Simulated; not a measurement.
The reference is MgS in the rock salt structure (space group Fm-3m, No. 225; a = 5.2030 Å).

Level of theory: r2SCAN (PAW, no SOC).

Strains are applied to the cell and any free atomic positions relax.

One change was made to it. Results:

```json
[
 {"quantity": "electron mass", "base": "0.53 mₑ along k, 0.31 mₑ across (at X)", "after": "0.54 mₑ along k, 0.30 mₑ across (at X)"},
 {"quantity": "energy relative to the base (free energy F)", "base": "0 meV/atom", "after": "+27 meV/atom"},
 {"quantity": "pressure", "base": "0.00 GPa", "after": "7.06 GPa"},
 {"quantity": "band gap", "base": "3.46 eV", "after": "3.62 eV"},
 {"quantity": "width of the top valence band", "base": "2.34 eV", "after": "2.57 eV"}
]
```

Which of these changes matches the shifts?
A) isotropic strain −1.00 %
B) isotropic strain −0.50 %
C) isotropic strain −1.50 %
D) isotropic strain −2.50 %
E) isotropic strain −2.00 %

D, isotropic strain −2.50 %. For comparison, the electron mass in the other runs: isotropic strain −0.50 % gives 0.50 mₑ along k, 0.30 mₑ across (at X); isotropic strain −2.00 % gives 0.53 mₑ along k, 0.30 mₑ across (at X); isotropic strain −1.00 % gives 0.53 mₑ along k, 0.30 mₑ across (at X); isotropic strain −1.50 % gives 0.53 mₑ along k, 0.30 mₑ across (at X).

Effective masses come from finite differences of ±0.01 Å⁻¹. Their numerical scatter between runs is larger than the shift from 0.53 to 0.54 mₑ, so the dip to 0.50 mₑ at −0.50 % is no trend, and the mass does not identify the strain. The pressure and the energy do. Along k means along the line from Γ to the band edge. No phonon test of stability was made.
